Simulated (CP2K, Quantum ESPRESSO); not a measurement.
A Quantum ESPRESSO input for a self-consistent single point of Be (P1, 4 atoms in the cell) (DFT, PBE, plane waves, GBRV 1.5 ultrasoft (PBE) pseudopotentials):

```fortran
&CONTROL
 calculation = 'scf'
 prefix = 'scf'
 outdir = './tmp'
 pseudo_dir = './'
 tprnfor = .true.
 tstress = .true.
/
&SYSTEM
 ibrav = 0
 nat = 4
 ntyp = 1
 ecutwfc = 40
 ecutrho = 200
 occupations = 'smearing'
 smearing = 'gauss'
 degauss = 0.019992
/
&ELECTRONS
 conv_thr = 1.0d-9
 mixing_beta = 0.3
/
ATOMIC_SPECIES
Be     9.0122  be_pbe_v1.4.uspp.F.UPF
ATOMIC_POSITIONS {crystal}
Be    0.015875000    0.010040000   -0.001946000
Be   -0.009116000   -0.007908000    0.506897000
Be    0.312079000    0.652774000    0.252851000
Be    0.681163000    0.345095000    0.742198000
K_POINTS {automatic}
16 16 5  0 0 0
CELL_PARAMETERS {angstrom}
   2.321544000     0.000000000     0.000000000
  -1.160772000     2.010516000     0.000000000
   0.000000000     0.000000000     7.469583000
```

Task: Give the CP2K input for the same structure, mesh, smearing and functional.

Result: This is the input that was run; spellings and numerical settings could be chosen otherwise.

```
&GLOBAL
  PROJECT bulk
  RUN_TYPE ENERGY_FORCE
  PRINT_LEVEL MEDIUM
&END GLOBAL
&FORCE_EVAL
  METHOD Quickstep
  STRESS_TENSOR ANALYTICAL
  &DFT
    BASIS_SET_FILE_NAME BASIS_MOLOPT
    POTENTIAL_FILE_NAME GTH_POTENTIALS
    &QS
      METHOD GPW
      EPS_DEFAULT 1E-10
    &END QS
    &MGRID
      CUTOFF 600
      REL_CUTOFF 50
      NGRIDS 5
    &END MGRID
    &SCF
      SCF_GUESS ATOMIC
      EPS_SCF 1E-6
      MAX_SCF 100
      ADDED_MOS 4
      &DIAGONALIZATION
        ALGORITHM STANDARD
      &END DIAGONALIZATION
      &MIXING
        METHOD BROYDEN_MIXING
        ALPHA 0.2
        NBUFFER 12
        BETA 1
      &END MIXING
      &SMEAR ON
        METHOD GAUSSIAN
        SIGMA [eV] 0.272
      &END SMEAR
    &END SCF
    &KPOINTS
      SCHEME MONKHORST-PACK 16 16 5
      GAMMA_CENTERED T
    &END KPOINTS
    &XC
      &XC_FUNCTIONAL PBE
      &END XC_FUNCTIONAL
    &END XC
    &PRINT
      &MO
        EIGENVALUES T
        OCCUPATION_NUMBERS T
        NDIGITS 8
        FILENAME mo
        &EACH
          QS_SCF 0
        &END EACH
        ADD_LAST NUMERIC
      &END MO
      &MULLIKEN ON
      &END MULLIKEN
    &END PRINT
  &END DFT
  &SUBSYS
    &CELL
      A 2.32154400 0.00000000 0.00000000
      B -1.16077200 2.01051600 0.00000000
      C 0.00000000 0.00000000 7.46958300
      PERIODIC XYZ
    &END CELL
    &COORD
      Be       0.02520036     0.02018558    -0.01453581
      Be      -0.01198381    -0.01589916     3.78630921
      Be      -0.03321665     1.31241257     1.88869153
      Be       1.18077326     0.69381902     5.54390956
    &END COORD
    &KIND Be
      BASIS_SET DZVP-MOLOPT-SR-GTH-q4
      POTENTIAL GTH-PBE-q4
    &END KIND
  &END SUBSYS
  &PRINT
    &FORCES ON
    &END FORCES
    &STRESS_TENSOR ON
    &END STRESS_TENSOR
  &END PRINT
&END FORCE_EVAL
```

Basis, cutoffs, solver keys and any potentials are the target program's own. This input uses DFT PBE, GPW, DZVP-MOLOPT-SR-GTH basis, GTH-PBE potentials (GTH_POTENTIALS).

The starting cell was generated: these elements placed on a structure prototype, without a prior relaxation; it need not be a known phase or ordering of this composition. Its lattice was rescaled by a random factor within 2.5 % of one. For this run, on top of that: atoms moved at random.
